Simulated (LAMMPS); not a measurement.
Melts of Ni (fcc) with 75 % of Ni sites Al cooled to 300 K at several rates.

Method: classical MD, pair style eam/alloy, file NiAlH_jea.eam.alloy; code LAMMPS.

```csv
cooling rate (K/s),energy above the crystal,state,density,coordination number of Al by Ni,rough cost
1e+12,0.009 eV/atom,glass,3.79 g/cm³ (one sample),2.85 (counted to 3.42 Å),40 core-minutes
1e+13,0.012 eV/atom,glass,3.79 g/cm³ (one sample),2.87 (counted to 3.42 Å),8 core-minutes
1e+14,-,glass,3.79 g/cm³ (one sample),2.87 (counted to 3.38 Å),3 core-minutes
```

The crystal is a hypothetical fcc solid solution with Al and Ni spread at random over the sites, not the ordered compound Al3Ni; both energies are for relaxed structures at 0 K. Costs are rough and include melting and analysis.
